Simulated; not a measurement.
DFT, PBE, plane waves, the program's default PAW files: bcc W, 2 atoms. Basis and mesh were picked for this test and aren't claimed converged.

Input:
```yaml
crystal:
  lattice:
    - [3.165, 0.0, 0.0]
    - [0.0, 3.165, 0.0]
    - [0.0, 0.0, 3.165]
  atoms:
    - { symbol: W, position: [0.0, 0.0, 0.0] }
    - { symbol: W, position: [0.5, 0.5, 0.5] }
kpoints:
  mp_grid: { grid: [16, 16, 16] }
hamiltonian:
  xc: pbe
  pseudopotentials: { kind: paw }
scf:
  occupations: { method: fermi_dirac, width: 0.1 }
output:
  forces: true
```

The program reports k-points after symmetry: 165, bands at the start: 18, electrons: 28, plane waves at Γ: 619, cutoff (eV): 420, FFT grid: 24×24×24, symmetry operations: 96.

Hardware: Arm Neoverse V2, 96 cores on 1 socket, no SMT, 1 L3 cache group; 94 cores' worth of CPU time may be used.

Times are wall-clock medians of two to five runs, from launch to exit, with nothing else on the machine. Unless noted, each process is bound to its own block of adjacent cores. The times hold for this build (release build for Arm (Neoverse V2), one process with threads). Scratch files lie in a memory file system.

Measured:

```tsv
cores	layout	wall time
2	2 threads	1.6 s
8	8 threads	0.53 s
16	16 threads	0.37 s
24	24 threads	0.33 s
32	32 threads	0.33 s
48	48 threads	0.32 s
64	64 threads	0.33 s
```

Task: Fit T(p) = s + w/p to these times and predict the runs with 4 threads and with 88 threads. How well does the fit hold?

Result: A fit of relative deviations gives s = 0.25 s and w = 2.4 core-seconds; it misses the rows shown by at most 13 %.

```tsv
cores	layout	fit	measured	measured against fit
4	4 threads	0.86 s	0.86 s	+0 %
88	88 threads	0.28 s	0.35 s	+24 %
```

Efficiency, counted from 2 cores, is near one half at 16 cores. The shortest time, 0.32 s, comes at 48 cores (24, 32, 64: level within 8 % or the scatter of repeats); at 88 the run is slower again (0.35 s). The share that grows most is that of start and exit outside the program's clock: from 5.3 % of the time on 2 cores to 39 % on 88. The largest part on 88 cores, start and exit outside the program's clock, takes 0.083 s on 2 and 0.14 s there.
